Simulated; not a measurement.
**The (10-10) surface of hexagonal La2O3 in its 1x1 cell (cut with top plane La + O, bottom plane La + O), outermost plane spacing 1.14 Å in the ideal cut**

All values below come from HSE06, at the PBE geometry (plane waves to 420 eV, PAW).

Model: 20-atom slab, La8O12, 12.5 Å thick at the start, 4x3x1 mesh, Fermi-Dirac 0.025 eV, dipole correction, single point; on the structure that PBE left under its start's symmetry; no spin, no spin-orbit, no U.

The surface energy (mean of both faces) is 1.44 J/m² and the ionisation potential (bulk valence edge below the top vacuum level) is 5.31 eV. The electron affinity (the ionisation potential less the bulk band gap) comes out as -0.039 eV and the cost is very roughly 16 core-minutes.
